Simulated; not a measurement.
The parent structure is AlP in the zinc blende structure (space group F-43m, No. 216; a = 5.471 Å).

Now apply this change: full substitution Al → B, then cell and atoms are relaxed.

Levels (PAW): PBEsol (420 eV, no spin-orbit coupling); r2SCAN (500 eV, spin-orbit coupling left out); HSE06 (420 eV, scalar-relativistic without spin-orbit coupling).

At the geometry relaxed with PBEsol, these levels gave the following band gaps, in shuffled order: (a) 1.11 eV, (b) 1.39 eV, (c) 1.94 eV.

### Question
Match each gap to its level.

### Answer
(a) PBEsol; (b) r2SCAN; (c) HSE06.

Single points use the geometry relaxed with PBEsol. HSE06 gaps are upper bounds (no full band path). No phonon test of stability was made.
